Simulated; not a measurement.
C: biaxial strain +1.00 %, plane normal [001], relaxed out of plane

Consider C in the diamond structure (space group Fd-3m, No. 227; a = 3.572 Å). Axes: x, y, z lie along the cube axes.

Now apply this change: biaxial strain +1.00 %, plane normal [001], relaxed out of plane (Cartesian); in-plane vectors clamped, the third vector and the atoms free.

Computed with PBE, no spin-orbit coupling. k-mesh 16×16×16 (Γ-centred); smearing 0.05 eV (Fermi–Dirac).

| quantity | base | changed | shift |
|---|---|---|---|
| volume per atom | 5.69 Å³ | 5.80 Å³ | +0.101 Å³ |
| space group | Fd-3m (No. 227) | I4_1/amd (No. 141) | – |
| shortest interatomic distance | 1.547 Å | 1.556 Å | +0.009 Å |
| energy relative to the base (free energy F) | 0 meV/atom | +4.0 meV/atom | +4.0 meV/atom |
| pressure (mean of the normal stresses, compression positive) | 0.00 GPa | -7.35 GPa | -7.356 GPa |
| band gap | 4.13 eV | 3.78 eV | -0.35 eV |
| gap character | – | indirect, Γ → Γ–M (75 % along) | – |
| electron mass | 1.7 mₑ along k, 0.29 mₑ across (off the special points) | 1.5 mₑ along k, 0.29 mₑ across (off the special points) | – |
| valence-band top at Γ (three highest levels, from the VBM) | 0.00, 0.00, 0.00 eV | 0.00, -0.18, -0.18 eV | – |
| out-of-plane strain | – | -0.23 % | – |
| ratio −ε⊥/ε∥ | – | 0.23 | – |
| mean in-plane stress (compression positive) | – | -11.0 GPa | – |

Masses are band curvatures over ±0.01 Å⁻¹ around the edge. Along k means along the line from Γ to the band edge. Stability against distortions was not tested. Labels are those of the standard path for the cell's own space group.
